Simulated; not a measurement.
**A computed series for LiF: alloy series**

Consider LiF in the rock salt structure (space group Fm-3m, No. 225; a = 4.0077 Å).

The other end (x = 1) is NaF in the rock salt structure (space group Fm-3m, No. 225): 12.40 Å³/atom, gap 6.20 eV.

Na replaces a fraction x of Li; each row is one arrangement (x, atoms in the cell, starting space group or random), fully relaxed.

Level of theory: Kohn–Sham DFT with the PBEsol functional, run with PAW and 420 eV plane waves, no spin-orbit coupling.

| variant | band gap | mixing energy | shortest interatomic distance |
|---|---|---|---|
| base | 9.05 eV | – | 2.004 Å |
| x(Na) = 0.25, 8 atoms, I4/mmm | 7.80 eV | +54 meV/atom | 1.912 Å |
| x(Na) = 0.25, 8 atoms, C2/m | 7.78 eV | +38 meV/atom | (withheld) |
| x(Na) = 0.667, 6 atoms, P-3m1 | 6.70 eV | (withheld) | 2.121 Å |
| x(Na) = 0.75, 8 atoms, I4/mmm | 6.54 eV | +37 meV/atom | 2.016 Å |
| x(Na) = 0.75, 8 atoms, Pm-3m | 6.55 eV | +51 meV/atom | (withheld) |

Problem. Some entries are withheld; estimate them.

Solution. 
- x(Na) = 0.25, 8 atoms, C2/m, shortest interatomic distance: 1.958 Å
- x(Na) = 0.667, 6 atoms, P-3m1, mixing energy: +36 meV/atom
- x(Na) = 0.75, 8 atoms, Pm-3m, shortest interatomic distance: 2.258 Å

Each cell is one ordered arrangement of few atoms, which overstates ordering effects compared with a random alloy. Semilocal Kohn–Sham gaps tend to fall short of experiment. Stability against distortions was not tested.
